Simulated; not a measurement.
Consider ZnO in the wurtzite structure (space group P6_3mc, No. 186; a = 3.230 Å, c = 5.215 Å). Axes: x lies along a and z along c of the hexagonal cell.

Now apply this change: tensile biaxial strain of 4.44 % in the plane normal to [001], as in epitaxy on a mismatched substrate; the out-of-plane cell vector and the atoms relax.

Levels (PAW): PBEsol (420 eV, no spin-orbit coupling); r2SCAN (500 eV, without spin-orbit coupling); HSE06 (420 eV, spin-orbit coupling left out).

At the geometry relaxed with PBEsol, these levels gave the following band gaps, in shuffled order: (a) 1.26 eV, (b) 2.52 eV, (c) 0.73 eV.

Problem. Match each gap to its level.

Solution. (a) r2SCAN; (b) HSE06; (c) PBEsol.

Single points use the geometry relaxed with PBEsol. No phonon test of stability was made.
